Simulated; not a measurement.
Start from W in the bcc (W type) structure (space group Im-3m, No. 229; a = 3.184 Å; relaxed with 0.1 eV smearing). Axes: x, y, z lie along the cube axes.

Method: PBE, PAW, cutoff 420 eV, scalar-relativistic without spin-orbit coupling.

Perturbation: a pure shear with ε_xy = ε_yx = 0.0143, atoms relaxed at fixed cell.

Question: Predict the stress tensor and what it implies for the stiffness.

Answer: Stress of the strained cell less that of the base (GPa, compression positive):
```
    0.2    -4.1     0.0
   -4.1     0.2     0.0
    0.0     0.0     0.3
```

Then −Δσ/γ with γ = 2ε = 0.0286 gives secant stiffness values (nonlinear terms included at this strain): C66 ≈ 142 GPa.

As a check, the harmonic strain energy −½ V₀ Δσ:ε is 5.8 meV/atom; the computed energy rise is 5.8 meV/atom.

Whether these cells are dynamically stable was not tested. All final runs are without spin polarisation.
